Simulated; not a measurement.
KNbO3: pressure series

Base system: KNbO$_{3}$ (space group P4mm, No. 99).

```xyz
5
Lattice="3.9695 0.0000 0.0000 0.0000 3.9695 0.0000 0.0000 0.0000 4.0668" Properties=species:S:1:pos:R:3 pbc="T T T"
Nb     1.9847     1.9847     1.8240
K      0.0000     0.0000     3.7970
O      1.9847     1.9847     3.6836
O      1.9847     0.0000     1.6633
O      0.0000     1.9847     1.6633
```

Cell and atoms are relaxed at each pressure.

Calculations: unnamed code, PBEsol, PAW, cutoff 420 eV, spin-orbit coupling left out.

Notes on the quantities. enthalpy: H = E + PV relative to the base's energy.

```
variant           band gap       enthalpy  lattice parameter a  width of the top valence band
----------------  --------  -------------  -------------------  -----------------------------
base               1.57 eV              –              3.969 Å                        1.35 eV
pressure −2 GPa    1.56 eV  -0.16 eV/atom                    …                        1.41 eV
pressure 0.3 GPa   1.57 eV  +0.02 eV/atom              3.968 Å                        1.34 eV
pressure 0.7 GPa   1.57 eV  +0.06 eV/atom              3.966 Å                        1.34 eV
pressure 1.5 GPa   1.58 eV  +0.12 eV/atom              3.962 Å                        1.34 eV
pressure 3 GPa     1.58 eV  +0.24 eV/atom              3.954 Å                        1.33 eV
pressure 5 GPa     1.60 eV  +0.39 eV/atom                    …                        1.30 eV
pressure 7.5 GPa   1.62 eV  +0.59 eV/atom              3.930 Å                        1.24 eV
pressure 10 GPa    1.63 eV  +0.78 eV/atom              3.917 Å                        1.19 eV
```

**Question.** Some entries are withheld; estimate them.

**Answer.** 
- pressure −2 GPa, lattice parameter a: 3.979 Å
- pressure 5 GPa, lattice parameter a: 3.943 Å

Load acts through the strain it causes; cell and atoms are relaxed under it. No phonon test of stability was made. Competing high-pressure phases were not computed. This is not the structure that KNbO3 has at room temperature and ambient pressure.
